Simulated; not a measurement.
Most stable of the computed structures of the (111)A surface of zinc-blende BP (B plane on top) against the chemical potentials. Δμ(H) counts from half an H2 molecule at 0 K; Δμ(B) runs from -0.86 eV (P-rich) to 0 (B-rich), a span set by the bulk's formation energy. Candidates: 2x2 P adatom at T4; 2x2 P adatom at T1 (2 B–P bonds formed); B trimer, 2x2 (like top atoms buckled by 0.5 Å); 2x2 with 1 H on 4 top atoms; 2x2 B adatom at H3; H on every top atom [spin start, no net moment]; 2x2 with 2 H on 4 top atoms [spin, 1.0 μB a cell]; P trimer, 2x2; 2x2 with 3 H on 4 top atoms; 2x2 B adatom at T4 (3 B–B bonds formed); 2x2 B adatom at T1. Reservoirs: B: alpha boron, P: black phosphorus. These are constructed structures in small cells; real faces may alloy, dewet or reconstruct in larger ones, and not all known structures of the face are among them. Slabs of about 14 Å with all that they carry, Fermi-Dirac smearing of 0.025 eV. Bottom of the slabs: H caps. Relaxed from the named starts with such symmetry as they have, on meshes of like density; energies extrapolated to zero smearing; no spin-orbit coupling, no U. Spin-polarised runs, if any, are marked in brackets, and their order is one that fits the cell; the others ran without spin.

Calculation: PBE (plane waves to 420 eV, PAW).

```csv
Δμ(H) (eV),Δμ(B) = -0.86 eV,Δμ(B) = -0.64 eV,Δμ(B) = -0.43 eV,Δμ(B) = -0.21 eV,Δμ(B) = 0.00 eV
-2.0,"P trimer, 2x2","P trimer, 2x2","P trimer, 2x2","P trimer, 2x2","P trimer, 2x2"
-1.5,"P trimer, 2x2","P trimer, 2x2",?,"P trimer, 2x2","P trimer, 2x2"
-1.0,"P trimer, 2x2","P trimer, 2x2","P trimer, 2x2","P trimer, 2x2",2x2 with 3 H on 4 top atoms
-0.5,"P trimer, 2x2",H on every top atom,H on every top atom,?,H on every top atom
0.0,H on every top atom,H on every top atom,H on every top atom,H on every top atom,?
```

Question: Complete the blanks.

Answer: 
- -1.5, Δμ(B) = -0.43 eV: P trimer, 2x2
- -0.5, Δμ(B) = -0.21 eV: H on every top atom
- 0.0, Δμ(B) = 0.00 eV: H on every top atom
